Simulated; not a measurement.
Run on MoS₂ (P6_3/mmc, 6 atoms in the cell): zone-centre phonon calculation.

Method: PBE, PAW files (plane waves).

```
CELL_PARAMETERS angstrom
      1.57210    -2.72296     0.00000
      1.57210     2.72296     0.00000
      0.00000     0.00000    12.23850
ATOMIC_POSITIONS crystal
  Mo 0.33333 0.66667 0.25000
  Mo 0.66667 0.33333 0.75000
  S  0.33333 0.66667 0.87900
  S  0.66667 0.33333 0.37900
  S  0.66667 0.33333 0.12100
  S  0.33333 0.66667 0.62100
```

Reference input (self-consistent single point, DFT, PBE, plane waves, PAW files): basis.ecutwfc = 420 eV; kpoints.mp_grid.grid = 9 9 2; hamiltonian.xc = pbe; hamiltonian.pseudopotentials = {kind: paw} (the program's default PAW files); scf.occupations.method = fermi_dirac; scf.occupations.width = 0.01 eV. This run's input differs from it in these lines:

```diff
@@ -25,8 +25,9 @@
   occupations:
-    method: fermi_dirac
-    width: 0.01 eV
-output:
-  forces: true
-  eigenvalues: true
-  stress: true
+    method: fixed
+  convergence:
+    dr2_threshold: 1.0e-05 eV
+phonons:
+  method: dfpt
+  dielectric: true
+  rigid_motions: translations
```

The program printed (abridged):

```
SCF iter   1: F=—  HF=-13527.085482 eV  |F-HF|=—  |Δ(HF+E_count)|=         —  Δρ=6.07e-2  dr2=4.92e0  ethr=3.10e-3  ⟨swp⟩=5.3  Hψ=6994  notcnv=0  defer=135
all-band conjugate gradients solve this SCF's bands
preconditioner: auto → Resta (q_TF=auto, 2.428 Å⁻¹)
SCF iter   2: F=—  HF=-13525.938678 eV  |F-HF|=—  |Δ(HF+E_count)|=    1.15e0  Δρ=2.66e-2  dr2=1.81e0  ethr=3.10e-3  ⟨swp⟩=3.1  Hψ=3494  notcnv=0  defer=120
   [... lines left out ...]
SCF iter   4: F=—  HF=-13525.556753 eV  |F-HF|=—  |Δ(HF+E_count)|=   8.10e-2  Δρ=3.17e-3  dr2=1.69e-2  ethr=6.69e-4  ⟨swp⟩=2.3  Hψ=2708  notcnv=0  defer=179
SCF iter   5: F=—  HF=-13525.558585 eV  |F-HF|=—  |Δ(HF+E_count)|=   1.83e-3  Δρ=9.34e-4  dr2=1.45e-3  ethr=3.25e-5  ⟨swp⟩=2.4  Hψ=2676  notcnv=0  defer=198
SCF iter   6: F=—  HF=-13525.559073 eV  |F-HF|=—  |Δ(HF+E_count)|=   4.89e-4  Δρ=3.98e-4  dr2=1.98e-4  ethr=2.79e-6  ⟨swp⟩=2.4  Hψ=3031  notcnv=0  defer=198
SCF iter   7: F=-13525.559089 eV  HF=-13525.559085 eV  |F-HF|=3.90e-6  |Δ(HF+E_count)|=   1.20e-5  Δρ=6.30e-5  dr2=4.87e-6  ethr=1.92e-8  ⟨swp⟩=18.7  Hψ=18008  notcnv=0
SCF 1 converged in 7 iterations: F = -13525.559089 eV  dr2 = 4.87e-6
DFPT response loops at Γ: preconditioner auto → Resta (q_TF=auto, 2.428 Å⁻¹)  ε∞=8.0 (no band partly filled) …
── the response to a field inside a basis, on 10×10×2 k-points: an SCF that follows is theirs, and a resumed run solves both again ──
Crystal: 6 atoms, lattice volume = 104.780 Å³
Bands: 27, of which v1, the nominal top of the filled ones, is band 26 counted from 1 (25 counted from 0)
k-points: 30 of 200 (irreducible under 8 space group operations)
Initial density: handed on by an earlier stage of this run
Initial wavefunctions: pseudopotential atomic-orbital guess (no wavefunctions were taken with the density)
   [... lines left out ...]
WARN: field response: ε∞ stands inside a basis, on 10×10×2 points …
Free energy (F): -13525.559089 eV
Fermi energy:    11.221674 eV
   [... lines left out ...]
         33.61      2             0.0000
         62.21      1             0.0000
        278.05      2             0.0000
   [... 8 lines left out ...]
  optical modes at Γ + LO–TO along q̂ = [0.0000, 0.0000, 1.0000]:
      ω (cm⁻¹)  modes    IR ((D/Å)²/amu)
         33.61      2             0.0000
         62.21      1             0.0000
        278.05      2             0.0000
   [... 7 lines left out ...]
```

The ground state converged in 7 iterations. A second SCF, on the 10×10×2 k-points of the field response, took 4 more.

Summary of the result:
| Quantity | Value |
|---|---|
| Free energy E − TS (on the zero of these files) | -13525.5591 eV |
| Top of the valence band (on the code's own zero) | 11.22 eV |
| Gap on the k-point mesh | 0.93 eV |
| Zone-centre frequencies (cm⁻¹; negative means imaginary) | 0, 0, 0, 34, 34, 62, 278, 278, 281, 281, 376, 376, 376, 376, 397, 404, 459, 463 |
| ε∞ at this k-point mesh, which may be far from converged in small-gap cells (xx, yy, zz) | 15.4, 15.4, 6.92 |
| Born charges at this mesh (mean of the diagonal, e) | Mo -0.90, Mo -0.90, S 0.45, S 0.45, S 0.45, S 0.45 |

The starting cell has typed, rounded lattice constants, without a prior relaxation at this level. Its lattice was rescaled by up to half a per cent. The frequencies listed for the zone centre hold no LO-TO term.

Cost on one core of a shared machine: roughly 3 min.

Keys are those of the program.
